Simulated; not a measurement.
A structure of goldene on goldene (facing Au atop Au, which symmetry holds and which is mostly a maximum against sliding) off equilibrium:

```yaml
crystal:
  lattice:
    - [2.72903, 0.00000, 0.00000]
    - [-1.36452, 2.36341, 0.00000]
    - [0.00000, 0.00000, 21.35000]
  atoms:
    - { symbol: Au, position: [0.00000, 0.00000, 0.42155] }
    - { symbol: Au, position: [0.00000, 0.00000, 0.57845] }
```

All values below come from PBE+D3(BJ) (plane waves to 420 eV, PAW). Spin–orbit coupling is left out. Its k-point mesh 18×18×1, Fermi–Dirac width 0.05 eV. A dipole correction is on.

**Question.** What forces act on the atoms (eV/Å, in the order given)?

**Answer.** 
```csv
atom,Fx,Fy,Fz
Au1,0.000,0.000,0.156
Au2,0.000,0.000,-0.156
```
